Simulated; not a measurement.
Consider ZrS₂ in the CdI2 type structure (space group P-3m1, No. 164; layered, stacked along the Cartesian z axis).

```
ZrS2
1.0
    3.67430     0.00000     0.00000
   -1.83715     3.18204     0.00000
    0.00000     0.00000     5.86030
Zr S
1 2
Cartesian
  0.00000   0.00000   0.00000
  0.00000   2.12136   1.44251
  1.83715   1.06068   4.41778
```

Cartesian axes are those of the cell as printed.

All numbers come from DFT with r2SCAN+rVV10, PAW potentials and a 500 eV plane-wave cutoff, no spin-orbit coupling.

For the base:

The pressure is 0.01 GPa.

The change: uniaxial strain ε_zz = −1.30 %, all other strain components held at zero, atoms relaxed at fixed cell.

**Question.** What happens to the largest internal atomic displacement, pressure and energy relative to the base?

**Answer.** The largest internal atomic displacement amounts to 0.016 Å; the pressure (mean of the normal stresses, compression positive) grows by 0.26 GPa to 0.27 GPa; the energy goes up by 0.5 meV/atom.

No phonon test of stability was made.
